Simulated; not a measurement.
Results of r²SCAN-D4 (plane waves, PAW) for NiAs-type NiAs.

Run with plane-wave cutoff 560 eV, 18×18×12 k mesh (along the axes of the cell as run), Fermi–Dirac smearing 0.05 eV, no spin polarisation, scalar-relativistic PAW data made under PBE.

Cell (relaxed at this level):

```
CELL_PARAMETERS angstrom
      1.79481    -3.10871     0.00000
      1.79481     3.10871     0.00000
      0.00000     0.00000     4.99582
ATOMIC_POSITIONS crystal
  Ni 0.00000 0.00000 0.50000
  Ni 0.00000 0.00000 0.00000
  As 0.33333 0.66667 0.25000
  As 0.66667 0.33333 0.75000
```

Task: What does this level give for the bulk modulus B0 and pressure derivative B′ of the bulk modulus?

Result: 
- bulk modulus B0 = 152 GPa
- pressure derivative B′ of the bulk modulus = 4.9

The run finds no gap.

Note: the bulk modulus comes from volumes at which shape and atoms were relaxed.

Computed values are for the static lattice.

The program is a first-principles code.
